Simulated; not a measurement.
# A computed series for CaS: response to strain

Take CaS in the rock salt structure (space group Fm-3m, No. 225) as the base.

```
CaS
1.0
    0.00000     2.81660     2.81660
    2.81660     0.00000     2.81660
    2.81660     2.81660     0.00000
Ca S
1 1
Direct
  0.00000   0.00000   0.00000
  0.50000   0.50000   0.50000
```

Strains are applied to the cell and any free atomic positions relax.

The values are results of Kohn–Sham DFT with the PBEsol functional, run with PAW and 420 eV plane waves, no spin-orbit coupling, not measurements.

Notes on the quantities. energy relative to the base: free energy F.

| isotropic strain (%) | energy relative to the base (meV/atom) |
|---|---|
| -2.5 | 26.1 |
| -2 | 16.4 |
| -1.5 | 9.1 |
| -1 | 4.0 |
| -0.5 | 1.0 |
| 0 | 0.0 |
| 0.5 | ? |
| 1 | 3.8 |
| 1.5 | 8.3 |

Task: Fit ΔE = Aε² + Bε³ (ε in %) to the rows shown and predict the withheld row.

Result: Least squares on the printed values gives A = 3.87 and B = -0.12 meV/atom (largest residual 0.0 meV/atom); this predicts 1.0 meV/atom, and the run gives 1.0 meV/atom, in agreement.

No phonon test of stability was made.
